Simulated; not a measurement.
Antifluorite Be₂C, treated with r²SCANh (PAW).

Input:

Input:
```yaml
crystal:
  lattice:
    - [0.0, 2.1924386324, 2.1924386324]
    - [2.1924386324, 0.0, 2.1924386324]
    - [2.1924386324, 2.1924386324, 0.0]
  atoms:
    - { symbol: Be, position: [0.25, 0.25, 0.25] }
    - { symbol: Be, position: [0.75, 0.75, 0.75] }
    - { symbol: C, position: [0.0, 0.0, 0.0] }
basis:
  ecutwfc: 520
  ecutrho_ratio: 4
  xc_grid: 3
kpoints:
  mp_grid: { grid: [10, 10, 10] }
hamiltonian:
  xc: r2scanh
  dispersion: none
  pseudopotentials: { kind: paw }
scf:
  occupations: { method: fermi_dirac, width: 0.01 }
  convergence: { dr2_threshold: 0.0000000003 }
output:
  forces: true
  stress: true
  eigenvalues: true
```

Excerpt of the program's output:

```
WARN output.stress: scf.exx.energy_threshold = 1e-6 eV is looser than the 3e-8 eV advised for a stress under a hybrid functional (1e-8 eV for each atom of the …
Crystal: 3 atoms, lattice volume = 21.077 Å³
Basis set: ecut = 520 eV, 537 PW (Γ), exchange–correlation on 72×72×72 points (27 copies of the dense FFT grid, shifted against one another)
Bands: 8, of which v1, the nominal top of the filled ones, is band 4 counted from 1 (3 counted from 0)
Symmetry: 48 space group operations
Space group: Fm-3m (ITA 225), of the structure as read, at distance tolerance 2.8e-5 Å
k-points: 47 of 1000
Functional: x = r2scan, c = r2scan; τ floored in thin density (d = 2e-4 eV/Å³), warm-up for x = 0.9 r2scan + 0.1 exact, c = r2scan; τ floored in thin density (d = 2e-4 eV/Å³)
SCF iter   1: F=—  HF=-439.060998 eV  |F-HF|=—  |Δ(HF+E_count)|=         —  Δρ=7.14e-3  dr2=1.09e-2  dr2_τ=2.26e-1
SCF iter   2: F=—  HF=-439.180822 eV  |F-HF|=—  |Δ(HF+E_count)|=   1.20e-1  Δρ=4.43e-3  dr2=2.15e-3  dr2_τ=1.36e-4
  ...
Crystal: 3 atoms, lattice volume = 21.077 Å³
Initial density: handed on by an earlier stage of this run
Functional: x = 0.9 r2scan + 0.1 exact, c = r2scan; τ floored in thin density (d = 2e-4 eV/Å³)
Crystal: 3 atoms, lattice volume = 21.077 Å³
SCF iter   1: F=—  HF=-439.154650 eV  |F-HF|=—  |Δ(HF+E_count)|=         —  Δρ=3.56e-6  dr2=2.87e-9  dr2_τ=9.67e-11
SCF iter   2: F=-439.154650 eV  HF=-439.154650 eV  |F-HF|=5.30e-11  |Δ(HF+E_count)|=  2.28e-10  Δρ=7.87e-7  dr2=1.46e-10  dr2_τ=7.32e-12
SCF 3 converged in 2 iterations: F = -439.154650 eV  dr2 = 1.46e-10
Free energy (F): -439.154650 eV
Internal energy: -439.154650 eV  (E = F + TS)
E sigma→0 (E₀):  -439.154650 eV
Fermi energy:    9.829569 eV
--- Forces (eV/Å), atoms counted from 1 ---
  atom   1  Be    -0.00000000    -0.00000000    -0.00000000
  atom   2  Be    -0.00000000     0.00000000     0.00000000
  atom   3  C     -0.00000000    -0.00000000    -0.00000000
--- Stress (GPa, compression-positive) ---
       -9.404054       0.000000      -0.000000
        0.000000      -9.404054       0.000000
        0.000000       0.000000      -9.404054
  P = ⅓ Tr σ = -9.4041 GPa (-94.041 kbar)
```

The cell is one volume of an energy–volume scan, off the minimum.

The PAW data were made under PBE.

Computing time: roughly 90 core-seconds.
